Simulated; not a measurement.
## CdI2, pressure series

Start from CdI$_{2}$ in the CdI2 type structure (space group P-3m1, No. 164; a = 4.1527 Å, c = 6.5508 Å; layered, stacked along the Cartesian z axis).

Cell and atoms are relaxed at each pressure.

Level of theory: PBEsol-D3(BJ), scalar-relativistic without spin-orbit coupling.

```json
[
 {"pressure (GPa)": "-1", "volume per atom (Å³/atom)": "34.398"},
 {"pressure (GPa)": "0", "volume per atom (Å³/atom)": "32.611"},
 {"pressure (GPa)": "0.3", "volume per atom (Å³/atom)": "32.223"},
 {"pressure (GPa)": "0.7", "volume per atom (Å³/atom)": "?"},
 {"pressure (GPa)": "1.5", "volume per atom (Å³/atom)": "30.995"},
 {"pressure (GPa)": "3", "volume per atom (Å³/atom)": "29.841"},
 {"pressure (GPa)": "5", "volume per atom (Å³/atom)": "28.649"},
 {"pressure (GPa)": "7.5", "volume per atom (Å³/atom)": "27.476"},
 {"pressure (GPa)": "10", "volume per atom (Å³/atom)": "26.520"}
]
```

**Question.** Fit the third-order Birch–Murnaghan form P(V) = (3B₀/2)[(V₀/V)^(7/3) − (V₀/V)^(5/3)]·[1 + (3/4)(B₀′ − 4)((V₀/V)^(2/3) − 1)] (squares taken in P) to the rows shown and predict the withheld row.

**Answer.** Least squares on the printed values gives V₀ = 32.667 Å³/atom, B₀ = 24.6 GPa, B₀′ = 6.6; this predicts 31.825 Å³/atom, and the run gives 31.773 Å³/atom, 0.052 lower.

Load acts through the strain it causes; cell and atoms are relaxed under it. Whether these cells are dynamically stable was not tested. Competing high-pressure phases were not computed.
